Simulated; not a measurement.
## Fluorite LaH₂

The numbers are results of LDA (plane waves, PAW), not measurements.

Run with plane-wave cutoff 520 eV, 18×18×18 k mesh, Fermi–Dirac smearing 0.05 eV, scalar-relativistic PAW data made under PBE.

Cell: relaxed at this level.

For fluorite LaH₂, the band gap is zero (no gap) and the lattice constant a is 5.558 Å. The bulk modulus B0 comes out as 69.8 GPa.

Note: the relaxation could not lower the start's symmetry, so the cell can be a saddle point above a distorted one; the bulk modulus is −V dP/dV from two relaxed cells at ±2 % in volume; the volume lies 5 % below that of the published cell.

Spin–orbit coupling is not included; it can open a gap where bands touch, and shift volumes and moduli.

It cost around 120 core-seconds (rough) of CPU time.

The program is a quantum-chemistry and plane-wave code.
